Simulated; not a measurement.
Some atoms of an NVE trajectory of TiC (rock salt; ideal stoichiometry), cell Ti32C32, begun in the crystal structure [in the run: it stayed crystalline; mean temperature 2512 K (target 2550 K); density 4.52 g/cm³, volume +8 % from the start crystal's; mean pressure -0.8 GPa against a target of 0]; time step 1.0 fs, velocity Verlet. Method: PBE (plane waves, PAW). On the run's last frame a denser k-mesh moved the forces by 0.090 eV/Å rms, the static pressure by -0.19 GPa and the free energy by -6 meV/atom, which is about how far such values are converged.

| atom | mass (u) | x y z (Å) | v (Å/fs) | F (eV/Å) |
|---|---|---|---|---|
| Ti13 | 47.867 | -0.09526 -0.16227 4.22400 | -0.008185 0.000583 0.000671 | 0.0729 1.7954 0.8178 |
| C25 | 12.011 | 2.05011 4.38165 4.27084 | 0.017003 -0.005053 0.017610 | 2.4996 -0.4536 0.1849 |
| C43 | 12.011 | 4.40582 0.23286 6.54923 | 0.040942 0.014799 0.009858 | 0.0676 -3.9558 0.4202 |
| C52 | 12.011 | 4.30112 6.89521 -0.27450 | 0.015227 -0.007093 -0.006446 | 1.6199 -2.1290 1.2242 |
| Ti55 | 47.867 | 6.56389 4.40674 2.08067 | -0.007770 -0.001404 0.003904 | 0.9985 0.3944 0.1178 |
| Ti63 | 47.867 | 6.88099 4.52904 6.57192 | -0.001999 0.004881 -0.008388 | -1.5001 -0.9277 -1.0481 |

**Question.** Give their positions one step later.

**Answer.** x' = x + vΔt + FΔt²/(2m), with 1 eV/(Å·u) = 0.0096485 Å/fs².
```csv
atom,x' y' z' (Å)
Ti13,-0.10343 -0.16150 4.22476
C25,2.06812 4.37642 4.28853
C43,4.44679 0.24607 6.55926
C52,4.31700 6.88726 -0.28046
Ti55,6.55622 4.40538 2.08459
Ti63,6.87884 4.53382 6.56343
```
